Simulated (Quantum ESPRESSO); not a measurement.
# Relaxation of the atoms of Cs2SnI6 (Fm-3m, 9 atoms in the cell) at several settings

```
Cs2SnI6
1.0
    0.00000     5.79787     5.79787
    5.79787     0.00000     5.79787
    5.79787     5.79787     0.00000
Cs Sn I
2 1 6
Cartesian
  2.89893   2.89893   2.89893
  8.69680   8.69680   8.69680
  0.00000   0.00000   0.00000
  8.75536   5.79787   5.79787
  2.84038   5.79787   5.79787
  5.79787   8.75536   5.79787
  5.79787   2.84038   5.79787
  5.79787   5.79787   8.75536
  5.79787   5.79787   2.84038
```

Base: Quantum ESPRESSO with LDA (PZ), GBRV 1.5 ultrasoft (LDA) pseudopotentials. Its settings: ecutwfc = 40 Ry; ecutrho = 200 Ry; occupations = smearing; smearing = fd; degauss = 0.00147 Ry; potentials = {Cs: cs_lda_v1.uspp.F.UPF, Sn: sn_lda_v1.4.uspp.F.UPF, I: i_lda_v1.uspp.F.UPF}; K_POINTS = automatic 2 2 2 0 0 0; conv_thr = 1e-09 Ry. Starting volume 43.31 Å³ per atom.

Each line gives the change from the base single point and the result:

- atoms moved at random; calculation: scf → relax; tprnfor: true → default; tstress: true → default; conv_thr: 1e-09 Ry → 7.3e-05 Ry; forc_conv_thr: default → 0.0012 Ry/bohr: largest force (vector length) 0.031 eV/Å; relaxation steps 14; free energy against the base single point -3.1 meV/atom.
- calculation: scf → relax; tprnfor: true → default; tstress: true → default: relaxation steps 6; free energy against the base single point -3.2 meV/atom.

The starting cell comes from a database of computed structures (which also holds hypothetical and non-ambient phases and stackings), without a prior relaxation at this level. Its lattice was rescaled by a random factor within 2.5 % of one. The run gives no clean gap (levels at the Fermi energy touch, overlap or are partly filled at this smearing), which alone does not show that the compound is a metal. Without a gap this mesh is coarse (it stands for a supercell whose shortest vector is 16 Å).

Left out of this page: 1 run of the series stopped by limits of time or memory.
